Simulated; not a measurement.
**CdSe: response to strain**

The parent structure is CdSe in the zinc blende structure (space group F-43m, No. 216; a = 6.1964 Å). Axes: x, y, z lie along the cube axes.

Strains are applied to the cell and any free atomic positions relax; under biaxial strain the out-of-plane vector relaxes too.

Method: PBE, no spin-orbit coupling, earlier PAW set.

Notes on the quantities. energy relative to the base: free energy F; electron mass: principal values; pressure: mean of the normal stresses, compression positive.

| variant | energy relative to the base | electron mass | pressure | volume per atom |
|---|---|---|---|---|
| base | 0 meV/atom | 0.052 mₑ (at Γ) | -0.01 GPa | 29.74 Å³ |
| biaxial strain −2.06 %, plane normal [001], relaxed out of plane | +3.4 meV/atom | 0.050, 0.050, 0.060 mₑ (at Γ) | 0.60 GPa | 29.32 Å³ |
| biaxial strain +0.57 %, plane normal [110], relaxed out of plane | +0.4 meV/atom | 0.050, 0.052, 0.052 mₑ (at Γ) | -0.27 GPa | 29.92 Å³ |
| biaxial strain +0.71 %, plane normal [110], relaxed out of plane | +0.7 meV/atom | 0.049, 0.052, 0.052 mₑ (at Γ) | -0.33 GPa | 29.96 Å³ |
| biaxial strain +0.36 %, plane normal [111], relaxed out of plane | +0.2 meV/atom | 0.051 mₑ (at Γ) | -0.19 GPa | 29.86 Å³ |
| isotropic strain −3.15 % | +42 meV/atom | 0.066 mₑ (at Γ) | 5.37 GPa | 27.02 Å³ |
| isotropic strain −1.38 % | +7.5 meV/atom | 0.058 mₑ (at Γ) | 2.05 GPa | 28.53 Å³ |
| uniaxial strain ε_xx = +0.28 % | 0.0 meV/atom | 0.052 mₑ (at Γ) | -0.13 GPa | 29.82 Å³ |
| tensor shear ε_xy = +0.60 % | +0.3 meV/atom | 0.051, 0.052, 0.053 mₑ (at Γ) | -0.01 GPa | 29.74 Å³ |
| tensor shear ε_xz = +1.27 % | +1.3 meV/atom | 0.050, 0.053, 0.054 mₑ (at Γ) | -0.01 GPa | 29.74 Å³ |

A biaxial case was relaxed in a doubled cell and then solved in the primitive one. The levels and masses belong to the bands next to the band gap. Effective masses come from finite differences of ±0.01 Å⁻¹. One number stands for values within 4 % of each other. No phonon test of stability was made.
